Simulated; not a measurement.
The reference is PbO (space group P4/nmm, No. 129; a = 4.034 Å, c = 4.995 Å; layered, stacked along the Cartesian z axis).

The change: a free-standing slab of 1 layer (4 atoms, 4 a layer) is cut normal to the stacking axis, with 15 Å of vacuum and the in-plane cell relaxed.

Levels (PAW): PBE-D3(BJ) (420 eV, without spin-orbit coupling); PBE+SOC (420 eV, with spin-orbit coupling).

The geometry is relaxed with PBE-D3(BJ).

| Property | Result |
|---|---|
| PBE-D3(BJ) electron mass | 0.42 mₑ (at Γ) |
| PBE-D3(BJ) band gap | 2.59 eV |
| PBE-D3(BJ) width of the top valence band | 0.80 eV |

Q: Predict the electron mass, band gap and width of the top valence band from PBE+SOC.

A: The electron mass (in plane) goes from 0.42 mₑ (at Γ) to 2.1 mₑ (at Γ); the band gap drops by 0.05 eV to 2.54 eV; the width of the top valence band shrinks by 0.073 eV, from 0.80 eV to 0.72 eV.

Single points use the geometry relaxed with PBE-D3(BJ). The spin-orbit shifts are approximate. With Pb present, leaving out spin-orbit coupling can change the band edges. Effective masses come from finite differences of ±0.01 Å⁻¹. Stability against distortions was not tested. The D3 term's C6 switches between coordination references near this geometry, which can add small steps to energies.
